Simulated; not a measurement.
The reference is PbI2 in the CdI2 type structure (space group P-3m1, No. 164; a = 4.560 Å, c = 7.056 Å). Axes: x lies along a and z along c of the hexagonal cell.

Level of theory: r2SCAN+rVV10, PAW, cutoff 500 eV, no SOC, earlier PAW set.

For the base:

- Width of the top valence band = 0.92 eV
- Gap character = direct at A
- Smallest direct gap = 2.59 eV
- Shortest interatomic distance = 323.6 pm

One thing is altered: tensile biaxial strain of 3.91 % in the plane normal to [001], as in epitaxy on a mismatched substrate; the out-of-plane cell vector and the atoms relax.

Question: How does this affect the in-plane stress?

Answer: The mean in-plane stress (compression positive) comes out as -1.0 GPa.

Question: What happens to the width of the top valence band?

Answer: The width of the top valence band falls by 0.22 eV (0.92 eV → 0.70 eV).

Question: What does the calculation give for the gap character after the change?

Answer: The gap character changes from direct at A to indirect, H → A.

Question: Predict the new smallest direct gap.

Answer: The smallest direct gap shrinks by 0.063 eV (2.59 eV → 2.52 eV).

Question: Predict the new shortest interatomic distance.

Answer: The shortest interatomic distance goes up by 2.7 pm (323.6 pm → 326.3 pm).

With I and Pb present, leaving out spin-orbit coupling can change the band edges. Stability against distortions was not tested.
